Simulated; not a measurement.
Band offset of GaAs/Al0.5Ga0.5As (0001) on GaAs by the potential line-up, from a (0001) superlattice of 6 layers of GaAs and 6 of Al0.5Ga0.5As (both in the wurtzite type), in-plane lattice that of GaAs; the cell holds Ga36As48Al12 (GaAs held in this type, which need not be the stable form; the alloy is one fixed pattern in a 16-atom cell, repeated, and so ordered). Offsets are the edge of Al0.5Ga0.5As less that of GaAs.

Levels used, each named beside its values: PBE (plane waves to 420 eV, PAW); HSE06 (plane waves to 420 eV, PAW). Geometries and values that name no level are of the first. Scalar-relativistic, without spin–orbit coupling; PBE gaps are too small against experiment. Its k-point mesh 5×5×1, Fermi–Dirac width 0.01 eV. HSE06 ran on meshes of its own (6×6×3, 3×3×3); its edges and gaps are taken over the mesh and over extra points off it, mostly where PBE has its edges.

| quantity (eV) | GaAs | Al0.5Ga0.5As |
|---|---|---|
| valence edge over the bulk's mean potential (HSE06) | 1.294 | 1.005 |
| conduction edge over the same (HSE06) | 2.304 | 2.710 |

In the superlattice the mean electrostatic potential energy in Al0.5Ga0.5As lies +0.067 eV against that in GaAs (PBE).

Problem. Work out the offsets and the type of alignment.

Solution. Valence: 1.005 − (1.294) + (+0.067) = -0.222 eV. Conduction: 2.710 − (2.304) + (+0.067) = +0.473 eV. The junction is type I (straddling).
